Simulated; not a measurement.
## Sn: response to strain

The parent structure is Sn in the diamond structure (space group Fd-3m, No. 227; a = 6.6558 Å; relaxed with 0.1 eV smearing). Axes: x, y, z lie along the cube axes.

Strains are applied to the cell and any free atomic positions relax; under biaxial strain the out-of-plane vector relaxes too.

The values are results of PBE, scalar-relativistic without spin-orbit coupling, earlier PAW set, not measurements.

Notes on the quantities. energy relative to the base: free energy F.

```json
[
 {"case": "base", "volume per atom": "36.86 Å³", "energy relative to the base": "0 meV/atom"},
 {"case": "biaxial strain −2.60 %, plane normal [001], relaxed out of plane", "volume per atom": "?", "energy relative to the base": "+9.3 meV/atom"},
 {"case": "biaxial strain −1.84 %, plane normal [001], relaxed out of plane", "volume per atom": "36.15 Å³", "energy relative to the base": "+4.6 meV/atom"},
 {"case": "biaxial strain −0.73 %, plane normal [001], relaxed out of plane", "volume per atom": "36.58 Å³", "energy relative to the base": "?"},
 {"case": "biaxial strain −4.41 %, plane normal [110], relaxed out of plane", "volume per atom": "34.85 Å³", "energy relative to the base": "?"},
 {"case": "biaxial strain −2.05 %, plane normal [110], relaxed out of plane", "volume per atom": "35.87 Å³", "energy relative to the base": "+7.3 meV/atom"},
 {"case": "biaxial strain +0.20 %, plane normal [110], relaxed out of plane", "volume per atom": "36.97 Å³", "energy relative to the base": "+0.1 meV/atom"},
 {"case": "biaxial strain +1.04 %, plane normal [110], relaxed out of plane", "volume per atom": "37.40 Å³", "energy relative to the base": "+1.8 meV/atom"},
 {"case": "biaxial strain +4.93 %, plane normal [110], relaxed out of plane", "volume per atom": "39.48 Å³", "energy relative to the base": "+37 meV/atom"},
 {"case": "isotropic strain −5.14 %", "volume per atom": "31.46 Å³", "energy relative to the base": "?"}
]
```

Problem. Some entries are withheld; estimate them.

Solution. 
- biaxial strain −2.60 %, plane normal [001], relaxed out of plane, volume per atom: 35.84 Å³
- biaxial strain −0.73 %, plane normal [001], relaxed out of plane, energy relative to the base: +0.7 meV/atom
- biaxial strain −4.41 %, plane normal [110], relaxed out of plane, energy relative to the base: +34 meV/atom
- isotropic strain −5.14 %, energy relative to the base: +120 meV/atom

A biaxial case was relaxed in a doubled cell and then solved in the primitive one. Whether these cells are dynamically stable was not tested.
